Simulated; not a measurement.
**A computed series for KBr: response to strain**

Consider KBr in the rock salt structure (space group Fm-3m, No. 225; a = 6.5491 Å).

Strains are applied to the cell and any free atomic positions relax.

The values are results of PBEsol (plane waves to 420 eV, PAW, scalar-relativistic without spin-orbit coupling), not measurements.

Notes on the quantities. energy relative to the base: free energy F.

```tsv
case	band gap	shortest interatomic distance	pressure	electron mass	energy relative to the base
base	4.34 eV	3.275 Å	0.01 GPa	0.37 mₑ (at Γ)	0 meV/atom
isotropic strain −2.50 %	4.54 eV	3.193 Å	1.42 GPa	0.35 mₑ (at Γ)	+11 meV/atom
isotropic strain −2.00 %	4.50 eV	3.209 Å	1.10 GPa	0.35 mₑ (at Γ)	+6.7 meV/atom
isotropic strain −1.00 %	4.42 eV	3.242 Å	0.51 GPa	0.36 mₑ (at Γ)	+1.6 meV/atom
isotropic strain −0.50 %	4.38 eV	3.258 Å	0.25 GPa	0.37 mₑ (at Γ)	+0.4 meV/atom
isotropic strain +0.50 %	4.30 eV	3.291 Å	-0.21 GPa	0.37 mₑ (at Γ)	+0.3 meV/atom
isotropic strain +1.50 %	4.23 eV	3.324 Å	-0.61 GPa	0.38 mₑ (at Γ)	+3.1 meV/atom
isotropic strain +2.00 %	4.20 eV	3.340 Å	-0.78 GPa	0.38 mₑ (at Γ)	+5.5 meV/atom
isotropic strain +2.50 %	4.16 eV	3.356 Å	-0.94 GPa	0.38 mₑ (at Γ)	+8.5 meV/atom
isotropic strain +3.00 %	4.13 eV	3.373 Å	-1.09 GPa	0.39 mₑ (at Γ)	+12 meV/atom
```

Masses are band curvatures over ±0.01 Å⁻¹ around the edge. Whether these cells are dynamically stable was not tested.

The program is a first-principles code.
